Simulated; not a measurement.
Where the default PAW files enter, the runs use the earlier of the program's two default sets.

Crystal: LaBr$_{3}$ (P6_3/m, not sure to be the ambient phase, 8 atoms a cell, 31.7 Å³ an atom); both levels run on this one cell.

Complex bands along the normal of (100) by the program (plane waves, PAW, no spin-orbit coupling). r2SCAN gives a gap of 3.55 eV and a slowest mid-gap decay of 0.346 1/Å.

Problem. What does PBE give on the same cell, and what does that do to the current through 2 nm?

Solution. Gap 3.01 eV, κ = 0.315 1/Å. The mid-gap transmission through 2 nm changes by exp(2 × 20 × (0.346 − 0.315)) = a factor of 3.5 against r2SCAN.

The program is a first-principles code.
